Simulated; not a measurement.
Band offset of BP/GaN (110) on BP by the potential line-up, from a (110) superlattice of 7 layers of BP and 7 of GaN (both in the zinc blende type), in-plane lattice that of BP; the cell holds B7P7Ga7N7 (GaN held in this type, which need not be the stable form). Offsets are the edge of GaN less that of BP.

Values marked by level come from PBE (plane waves to 420 eV, PAW); HSE06 (plane waves to 420 eV, PAW). Geometries and values that name no level are of the first. Spin–orbit coupling is left out; PBE gaps are too small against experiment. Its k-point mesh 7×5×1, Fermi–Dirac width 0.01 eV. HSE06 ran on meshes of its own (6×5×6); its edges and gaps are taken over the mesh and over extra points off it, mostly where PBE has its edges.

```json
[
 {"quantity (eV)": "valence edge over the bulk's mean potential (HSE06)", "BP": "6.883", "GaN": "3.291"},
 {"quantity (eV)": "conduction edge over the same (HSE06)", "BP": "8.855", "GaN": "6.042"}
]
```

In the superlattice the mean electrostatic potential energy in GaN lies +1.551 eV against that in BP (PBE).

Problem. Work out the offsets and the type of alignment.

Solution. Valence: 3.291 − (6.883) + (+1.551) = -2.04 eV. Conduction: 6.042 − (8.855) + (+1.551) = -1.26 eV. The junction is type II (staggered).
